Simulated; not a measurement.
# Mg2Si (Fm-3m) under uniaxial stress along [001]

Cell and atoms are relaxed with r2SCAN to each stress (compression positive); bands and masses by r2SCAN with spin-orbit coupling, rigid bands (plane waves, PAW). Strains are changes of length against the unloaded cell.

```
Mg2Si
1.0
    0.00000     3.16898     3.16898
    3.16898     0.00000     3.16898
    3.16898     3.16898     0.00000
Mg Si
2 1
Cartesian
  1.58449   1.58449   1.58449
  4.75348   4.75348   4.75348
  0.00000   0.00000   0.00000
```

```
stress (GPa)  strain [001] (%)  strain [100] (%)  gap (eV)  mₑ* [001]  mₑ* [100]  mₕ* [001]  mₕ* [100]
------------  ----------------  ----------------  --------  ---------  ---------  ---------  ---------
-2.00                     1.69             -0.25     0.391       0.25       0.33       0.44       0.36
-1.00                     0.84             -0.13     0.414       0.25       0.32       0.44       0.39
0                            0                 0     0.438       0.29       0.29       0.42       0.42
1.00                     -0.82              0.13     0.380       0.40       0.25       0.40       0.42
```

[001] is the direction of the load; [010] strains as [100]. Masses are conductivity masses at 300 K in electron masses.

Q: From the two loads next to zero, find the Young modulus and the ratio of transverse to axial strain.

A: Between -1.00 and 1.00 GPa the strain along [001] changes by -1.66 % and that along [100] by 0.26 %. The modulus is 2.00/0.0166 = 120 GPa and the ratio of the strains 0.16 (r2SCAN, atoms relaxed). Along [001] C₁₁ = E(1 − ν)/((1 + ν)(1 − 2ν)) and C₁₂ = C₁₁ν/(1 − ν), which gives C₁₁ ≈ 128 GPa and C₁₂ ≈ 24 GPa.

Q: How fast does the gap move on either side of zero load?

A: Under tension, (0.391 − 0.438) eV over -2.00 GPa = 23 meV/GPa, or about -2.8 eV per unit strain; under compression, (0.380 − 0.438) eV over 1.00 GPa = -58 meV/GPa, or about 7.1 eV per unit strain. The two slopes part by 81 meV/GPa; gaps are resolved to about 0.01 eV, which allows 15 meV/GPa, so they differ, even in sign: the gap has a turning point near zero load.

Q: Take the carrier density and the relaxation time as fixed, so that ρ ∝ m*. What gauge factor (Δρ/ρ)/ε follows for current along [001] at the loads next to zero?

A: electrons at -1.00 GPa: (0.25/0.29 − 1)/0.0084 ≈ -16; electrons at 1.00 GPa: (0.40/0.29 − 1)/-0.0082 ≈ -46. These are means over a finite load; the small-strain gauge factor differs, most where the load has already emptied the upper valleys or bands. Carriers and loads whose mass moves by under 12 % aren't resolved and aren't listed. The change of shape, which adds a term of order 1 to 2, and that of the scattering between valleys or bands are left out.

Masses are those of dilute carriers in rigid bands with one relaxation time, without polarons. Third decimals of gaps are kept for the arithmetic. Every relaxation keeps the starting phase (space group I4/mmm under this load), so a transition, a distortion that breaks the symmetry or fracture can't show.
